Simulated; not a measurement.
# YN: response to strain

Consider YN in the rock salt structure (space group Fm-3m, No. 225; a = 4.906 Å). Axes: x, y, z lie along the cube axes.

Strains are applied to the cell and any free atomic positions relax; under biaxial strain the out-of-plane vector relaxes too.

Method: Kohn–Sham DFT with the PBE functional, run with PAW and 420 eV plane waves, no spin-orbit coupling.

```tsv
biaxial strain, plane normal [001], relaxed out of plane (%)	out-of-plane strain (%)
0	0.00
0.5	-0.26
1	-0.51
1.5	?
2	-1.00
2.5	-1.24
3	-1.47
```

Q: Fit ε⊥ = −νε + γε² (strains in %) to the rows shown and predict the withheld row.

A: Least squares on the printed values gives ν = 0.52 (the biaxial Poisson response) and γ = 0.010 (largest residual 0.00 %); this predicts -0.76 %, and the run gives -0.76 %, in agreement.

Stability against distortions was not tested.
